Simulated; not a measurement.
Cost and result by functional for the adsorption energy of H on the 1x1 (101) surface of tetragonal ZrO2 (a metastable polymorph) (cut with top plane O), one in a 2x1 cell, started at the site 'top O', in the program (plane waves, PAW). Single points on the PBE structure, on one kind of machine; costs are rough ratios of the slab run's core time (references not counted) to the cheapest single point. r2SCAN's cost holds its higher cutoff (500 against 420 eV). Differences are taken against r2SCAN for comparison alone: no measured value is at hand, so the table doesn't rank accuracy. The points keep PBE's geometry, so the relaxation of a polaron and the settling of charge on one site are left out.

Model: 37-atom slab, 7.6 Å thick at the start under the adsorbate (thin: gaps and levels are the slab's own), 3x3x1 mesh, Fermi-Dirac 0.01 eV, dipole correction, 16 atoms held, the rest relaxed; symmetry of the start imposed; spin-polarised, ending with about 1.0 μB a cell; orders that need a larger cell were not tried, no spin-orbit, no U, no dispersion correction. At the end it is bonded to O. In PBE it is, or lies within 0.03 eV of, the lowest of the starts that converged. These notes are the PBE run's. r2SCAN: The program's check for a lower electronic state was not made. Adsorption energies are against ½ H2(g). A negative adsorption energy means that the adsorbate is more stable on the surface than in its reference.

| functional | relative cost | adsorption energy (eV) | less r2SCAN (eV) |
|---|---|---|---|
| RPBE | 1 | 1.04 | -0.01 |
| r2SCAN | 1 | 1.05 | 0.00 |
| PBE (the relaxed run's value) | – | 0.94 | -0.11 |

The values span 0.11 eV, while the single points' costs differ by a factor of roughly 1. Differences are of unrounded values.

The program is a first-principles code.
